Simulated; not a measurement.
MgS (model structure, within 0.1 Å of Fm-3m, No. 225, 6 atoms in the cell) was calculated with G0W0@PBEsol (hard PAW, contour deformation).

The same calculation (at the PBEsol cell, 17.398 Å³/atom) with different numerical settings; throughout: k mesh 3×3×2:

| run | response cutoff (eV) | empty bands | quasiparticle gap on the mesh (eV) | quasiparticle gap at Γ (eV) | rough time |
|---|---|---|---|---|---|
| 1 | 150 | 800 | 4.943 | 5.069 | 10 core-min |
| 2 | 200 | 1232 | 4.999 | 5.100 | 40 core-min |
| 3 | 250 | 1721 | 5.030 | 5.119 | 80 core-min |
| 4 | 300 | 2263 | 5.050 | 5.132 | 100 core-min |

In the column quasiparticle gap on the mesh (eV) the first row differs from the last by -0.107 and the next to last by -0.020.

The last row is no converged limit: other settings stay fixed. The k mesh is coarse and misses the X point of the rocksalt structure, where MgS has its conduction band minimum, so the gap on the mesh lies above the true indirect gap; the rows show only the effect of the response cutoff and the empty bands, raised together.

A model structure was made by putting elements into a prototype or built by hand; here it ended with the formula and space group of a phase in our tables.
